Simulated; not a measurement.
The parent structure is Ti3Al (space group P6_3/mmc, No. 194; a = 5.687 Å, c = 4.608 Å).

Perturbation: every Al is replaced by Eu, then cell and atoms are relaxed.

Levels (PAW, earlier PAW set): PBEsol (420 eV, scalar-relativistic without spin-orbit coupling); r2SCAN (500 eV, scalar-relativistic without spin-orbit coupling).

The geometry is relaxed with PBEsol.

| Property | Result |
|---|---|
| PBEsol magnetic state | ferromagnetic |
| PBEsol pressure | 0.0 GPa |
| PBEsol largest site moment | 6.57 μB |

Task: What does r2SCAN give at this geometry for the magnetic state, pressure and largest site moment?

Result: The magnetic state is still ferromagnetic; the pressure goes from zero to 4.3 GPa; the largest site moment grows by 0.145 μB (6.57 μB → 6.71 μB).

The magnetic state is the one reached from the starting moments; the real material's order can differ, and small cells can't hold many antiferromagnetic ones. The state of the 4f shell was not checked for lower solutions. Single points use the geometry relaxed with PBEsol. Their cutoffs differ, which shifts pressures a little. Stability against distortions was not tested. As relaxed here, EuTi3 is a hypothetical phase, not in the database extracts checked. Spin-polarised in the final run: PBEsol EuTi3 and r2SCAN EuTi3; the other runs are not.
